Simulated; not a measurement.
## A computed series for YB2C2: pressure series

Consider YB2C2 (space group P4_2/mmc, No. 131; a cell from a computed database, its experimental status unchecked).

```cif
data_C4B4Y2
_chemical_formula_sum 'Y2 B4 C4'
_space_group_name_H-M_alt 'P42/mmc'
_space_group_IT_number 131
_space_group_name_Hall '-P 4c 2'
_cell_length_a 3.78061
_cell_length_b 3.78061
_cell_length_c 7.06837
_cell_angle_alpha 90.000
_cell_angle_beta 90.000
_cell_angle_gamma 90.000
loop_
_atom_site_label
_atom_site_type_symbol
_atom_site_symmetry_multiplicity
_atom_site_Wyckoff_symbol
_atom_site_fract_x
_atom_site_fract_y
_atom_site_fract_z
_atom_site_occupancy
Y1 Y 2 e 0.00000 0.00000 0.25000 1
B1 B 4 m 0.50000 0.21578 0.50000 1
C1 C 4 k 0.18736 0.50000 0.50000 1
```

Cell and atoms are relaxed at each pressure.

The values are results of PBEsol, no spin-orbit coupling, not measurements.

| P (GPa) | V (Å³/atom) |
|---|---|
| -2.00 | 10.237 |
| -1.00 | 10.169 |
| 0.30 | 10.084 |
| 0.70 | 10.058 |
| 1.50 | 10.008 |
| 3.00 | 9.916 |
| 5.00 | 9.801 |
| 7.50 | 9.665 |
| 10.00 | 9.537 |

A third-order Birch–Murnaghan fit to these points gives V₀ = 10.10 Å³/atom, B₀ = 155 GPa and B₀′ = 3.8. At pressure 10 GPa the volume is 94.4 % of V₀.

Load acts through the strain it causes; cell and atoms are relaxed under it. Stability against distortions was not tested. Competing high-pressure phases were not computed. The final runs are not spin-polarised.
